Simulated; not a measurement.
Start of a relaxation of (AlAs)2/(MgSe)6 wurtzite (10-10) superlattice on AlAs (AlAs and MgSe held in this type, which need not be the stable form):

```yaml
crystal:
  lattice:
    - [4.04208, 0.00000, 0.00000]
    - [0.00000, 6.64291, 0.00000]
    - [0.00000, 0.00000, 29.64961]
  atoms:
    - { symbol: Al, position: [0.00000, 0.00000, 0.00000] }
    - { symbol: As, position: [0.00000, 0.37600, 0.00000] }
    - { symbol: Al, position: [0.50000, 0.50000, 0.03935] }
    - { symbol: As, position: [0.50000, 0.87600, 0.03935] }
    - { symbol: Al, position: [0.50000, 0.00000, 0.11804] }
    - { symbol: As, position: [0.50000, 0.37600, 0.11804] }
    - { symbol: Al, position: [0.00000, 0.50000, 0.15739] }
    - { symbol: As, position: [0.00000, 0.87600, 0.15739] }
    - { symbol: Mg, position: [0.00000, 0.00000, 0.23917] }
    - { symbol: Se, position: [0.00000, 0.37600, 0.23917] }
    - { symbol: Mg, position: [0.50000, 0.50000, 0.28161] }
    - { symbol: Se, position: [0.50000, 0.87600, 0.28161] }
    - { symbol: Mg, position: [0.50000, 0.00000, 0.36649] }
    - { symbol: Se, position: [0.50000, 0.37600, 0.36649] }
    - { symbol: Mg, position: [0.00000, 0.50000, 0.40893] }
    - { symbol: Se, position: [0.00000, 0.87600, 0.40893] }
    - { symbol: Mg, position: [0.00000, 0.00000, 0.49381] }
    - { symbol: Se, position: [0.00000, 0.37600, 0.49381] }
    - { symbol: Mg, position: [0.50000, 0.50000, 0.53625] }
    - { symbol: Se, position: [0.50000, 0.87600, 0.53625] }
    - { symbol: Mg, position: [0.50000, 0.00000, 0.62113] }
    - { symbol: Se, position: [0.50000, 0.37600, 0.62113] }
    - { symbol: Mg, position: [0.00000, 0.50000, 0.66357] }
    - { symbol: Se, position: [0.00000, 0.87600, 0.66357] }
    - { symbol: Mg, position: [0.00000, 0.00000, 0.74845] }
    - { symbol: Se, position: [0.00000, 0.37600, 0.74845] }
    - { symbol: Mg, position: [0.50000, 0.50000, 0.79089] }
    - { symbol: Se, position: [0.50000, 0.87600, 0.79089] }
    - { symbol: Mg, position: [0.50000, 0.00000, 0.87577] }
    - { symbol: Se, position: [0.50000, 0.37600, 0.87577] }
    - { symbol: Mg, position: [0.00000, 0.50000, 0.91821] }
    - { symbol: Se, position: [0.00000, 0.87600, 0.91821] }
```

Computed with PBE (plane waves to 420 eV, PAW). No spin–orbit coupling. Its k-point mesh 6×4×1, Fermi–Dirac width 0.01 eV.

Held fixed: cell quantities a, b, angles; free forces relaxed under 0.02 eV/Å.

Q: What does it relax into, and how much energy is released?

A: The energy falls by 0.544 eV, and the end has space group Pmc2_1, which the start had and the run cannot lower.

```yaml
crystal:
  lattice:
    - [4.04208, 0.00000, 0.00000]
    - [0.00000, 6.64291, 0.00000]
    - [0.00000, 0.00000, 30.07266]
  atoms:
    - { symbol: Al, position: [0.00000, 0.99176, 0.00270] }
    - { symbol: As, position: [0.00000, 0.35993, 0.00184] }
    - { symbol: Al, position: [0.50000, 0.47703, 0.04096] }
    - { symbol: As, position: [0.50000, 0.85286, 0.03839] }
    - { symbol: Al, position: [0.50000, 0.97703, 0.11643] }
    - { symbol: As, position: [0.50000, 0.35286, 0.11900] }
    - { symbol: Al, position: [0.00000, 0.49176, 0.15469] }
    - { symbol: As, position: [0.00000, 0.85993, 0.15555] }
    - { symbol: Mg, position: [0.00000, 0.99024, 0.23679] }
    - { symbol: Se, position: [0.00000, 0.38239, 0.23393] }
    - { symbol: Mg, position: [0.50000, 0.50547, 0.27962] }
    - { symbol: Se, position: [0.50000, 0.88896, 0.28445] }
    - { symbol: Mg, position: [0.50000, 0.00153, 0.36638] }
    - { symbol: Se, position: [0.50000, 0.38745, 0.36162] }
    - { symbol: Mg, position: [0.00000, 0.50196, 0.40749] }
    - { symbol: Se, position: [0.00000, 0.88740, 0.41200] }
    - { symbol: Mg, position: [0.00000, 0.00235, 0.49397] }
    - { symbol: Se, position: [0.00000, 0.38813, 0.48981] }
    - { symbol: Mg, position: [0.50000, 0.50242, 0.53555] }
    - { symbol: Se, position: [0.50000, 0.88813, 0.53967] }
    - { symbol: Mg, position: [0.50000, 0.00242, 0.62184] }
    - { symbol: Se, position: [0.50000, 0.38813, 0.61772] }
    - { symbol: Mg, position: [0.00000, 0.50235, 0.66342] }
    - { symbol: Se, position: [0.00000, 0.88813, 0.66758] }
    - { symbol: Mg, position: [0.00000, 0.00196, 0.74989] }
    - { symbol: Se, position: [0.00000, 0.38740, 0.74539] }
    - { symbol: Mg, position: [0.50000, 0.50153, 0.79100] }
    - { symbol: Se, position: [0.50000, 0.88745, 0.79577] }
    - { symbol: Mg, position: [0.50000, 0.00547, 0.87777] }
    - { symbol: Se, position: [0.50000, 0.38896, 0.87294] }
    - { symbol: Mg, position: [0.00000, 0.49024, 0.92060] }
    - { symbol: Se, position: [0.00000, 0.88239, 0.92346] }
```
